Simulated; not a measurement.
## Au with two functionals, uniaxial strain ε_zz = +0.20 %

The parent structure is Au in the fcc (Cu type) structure (space group Fm-3m, No. 225; a = 4.158 Å; relaxed with 0.1 eV smearing). Axes: x, y, z lie along the cube axes.

(Cell as relaxed with PBE.)

Levels (PAW, earlier PAW set): PBE (420 eV, no spin-orbit coupling); r2SCAN (500 eV, spin-orbit coupling left out).

Each level relaxes its own structure.

| base | PBE | r2SCAN |
|---|---|---|
| volume per atom | 17.97 Å³ | 17.54 Å³ |
| lattice parameter a | 4.158 Å | 4.124 Å |
| band gap | zero | zero |

Modification: the cell is stretched by 0.20 % along z with no lateral relaxation; the atoms relax in the strained cell.

| quantity | PBE | r2SCAN |
|---|---|---|
| energy relative to the base (free energy F) | 0.0 meV/atom | 0.0 meV/atom |
| stress (xx, yy, zz, yz, xz, xy; compression positive) | (-0.27, -0.27, -0.30, 0.00, 0.00, 0.00) GPa | (-0.29, -0.29, -0.32, 0.00, 0.00, 0.00) GPa |
| shortest interatomic distance | 2.940 Å | 2.916 Å |

PBE's shortest interatomic distance lies 0.024 Å above r2SCAN's (0.8 %); r2SCAN gives the slightly larger tensile stress, along z and sideways. At so small a strain the energy change is too small to show at this rounding. Neither level is exact; r2SCAN is the comparison here, not a measurement.

Stability against distortions was not tested.
